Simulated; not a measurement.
Surface: beta-cristobalite SiO2(111) with single silanols, 2x2 cell, lowest Si atoms H-capped and held; cell 10.3 x 10.3 Å at 60°; in-plane lattice constant set by hand; about 7 Å thick over the host's atoms, 24 atoms held. These are PBE-D3(BJ) (plane waves to 420 eV, PAW) values and carry that method's errors. Sampling: 1x1x1 k points. The slab states were run without spin polarisation. A thicker slab, a larger cell or a denser mesh can move such energies by a tenth of an eV or more. All energies are electronic energies at 0 K, without vibrations. Each state was relaxed from one prepared geometry.

End state of this step: the surface fragment of SiF4 exchanges a second ligand with a neighbouring O-H group. Atoms near the product:

| atom | x (Å) | y (Å) | z (Å) |
|---|---|---|---|
| O(48) | -0.679 | 0.700 | 8.901 |
| H(49) | 1.202 | 2.150 | 11.012 |
| O(52) | 2.207 | 4.129 | 9.161 |
| H(53) | 2.450 | 3.403 | 9.767 |
| Si(a0) | -1.509 | 1.869 | 9.675 |
| F(a2) | -2.691 | 1.158 | 10.474 |
| F(a3) | 2.146 | 2.080 | 10.975 |
| F(a4) | -0.502 | 2.421 | 10.806 |

**Question.** What energy does it take to move HF into the gas, one a cell, with the surface relaxed behind it, and what are its closest contacts before it leaves?

**Answer.** 0.39 eV. Its closest contacts to the rest of the cell: H(49)...F(a4) 1.74 Å, F(a3)...H(53) 1.82 Å, H(49)...H(53) 2.16 Å.

The cristobalite slab is an idealised model of a hydroxylated silica surface, not a relaxed bulk phase.
